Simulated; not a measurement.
# Step by step: formation energy of the neutral 4 V_S in SnS2 (CdI2 type, P-3m1)

Subject: the formation energy of the neutral 4 V_S in SnS2 (CdI2 type, P-3m1). Reaction: 4 SnS2 (CdI2 type) + 4 SnS (Pnma) → cell A.

A: a supercell of 24 sites of SnS2 (CdI2 type, P-3m1) with four empty S sites amid 3 Sn; the closest two of these centres are 3.7 Å apart, the farthest 7.3 Å; spin state with PBE: run without spin.

The program with PAW potentials; structures come from PBE+D3(BJ) relaxations, nuclei static, no net charge. The program runs with its default PAW set. Other levels take these structures. The lattices are those relaxed with PBE+D3(BJ), so at other levels the solids can be strained. Larger cells are relaxed from a start prepared with the learned potential CHGNet till forces fall under 0.03 eV/Å, which some starts already meet. A dispersion term (D3(BJ), or D4 for r2SCAN) was computed beside these levels and is taken off wherever the name lacks it. Spin-orbit coupling is left out. The cell is small for its defects, so this is an ordered compound on the host's lattice rather than an isolated defect. The value holds for the reservoirs listed; other chemical potentials shift it. Cell A has symmetry Pm within 0.02 Å and got no random move, so less symmetric positions, which may lie lower, weren't tried.

Total energies of the cells in eV, at zero smearing width. They compare only within one column; the weights balance every element.

```json
[
 {"cell": "A: SnS2:4 V_S", "atoms": "20", "weight": "+1", "r2SCAN": "-59185.66055"},
 {"cell": "SnS2 (CdI2 type)", "atoms": "24", "weight": "−1/2", "r2SCAN": "-62813.71782"},
 {"cell": "SnS (Pnma)", "atoms": "8", "weight": "−1", "r2SCAN": "-27781.60793"}
]
```

r2SCAN: (-59185.66055) − 1/2 × (-62813.71782) − (-27781.60793) = 2.806 eV.
